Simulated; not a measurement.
## Response to strain in MoS2

Take MoS2 in the 3R-MoS2 type structure (space group R3m, No. 160; layered, stacked along the Cartesian z axis) as the base.

```xyz
3
Lattice="1.5766 0.9103 5.9979 -1.5766 0.9103 5.9979 0.0000 -1.8205 5.9979" Properties=species:S:1:pos:R:3 pbc="T T T"
Mo     0.0000     0.0000     0.0003
S      0.0000     0.0000    13.5588
S      0.0000     0.0000    10.4319
```

Cartesian axes are those of the cell as printed.

Strains are applied to the cell and any free atomic positions relax; under biaxial strain the out-of-plane vector relaxes too; under stress the whole cell relaxes.

Computed with PBE-D3(BJ), PAW, 420 eV (scalar-relativistic without spin-orbit coupling), earlier PAW set.

```csv
variant,band gap,gap character,smallest direct gap
base,0.77 eV,"indirect, T → Γ–S₀ (56 % along)",1.77 eV
"biaxial strain −4.13 %, plane normal [001], relaxed out of plane",0.94 eV,–,1.95 eV
"biaxial strain −3.33 %, plane normal [001], relaxed out of plane",0.90 eV,–,2.03 eV
"biaxial strain −1.86 %, plane normal [001], relaxed out of plane",0.83 eV,"indirect, T → Γ–S₀ (56 % along)",1.99 eV
isotropic strain −2.53 %,0.59 eV,"indirect, T → Γ–S₀ (56 % along)",2.05 eV
isotropic strain −1.37 %,0.68 eV,"indirect, T → Γ–S₀ (56 % along)",1.92 eV
isotropic strain −1.00 %,0.70 eV,"indirect, T → Γ–S₀ (56 % along)",1.88 eV
uniaxial strain ε_xx = −5.94 %,…,"indirect, A → Γ–C (53 % along)",…
"uniaxial stress, 5 GPa compression along z",0.45 eV,"indirect, T → Γ–S₀ (56 % along)",1.63 eV
tensor shear ε_yz = +3.15 %,0.74 eV,"indirect, A → Γ–C (56 % along)",1.73 eV
```

Task: What belongs in the blanks?

Result: 
- uniaxial strain ε_xx = −5.94 %, band gap: 0.78 eV
- uniaxial strain ε_xx = −5.94 %, smallest direct gap: 2.04 eV

Stability under load was not tested beyond the relaxation. k-point labels follow each cell's own Brillouin zone.
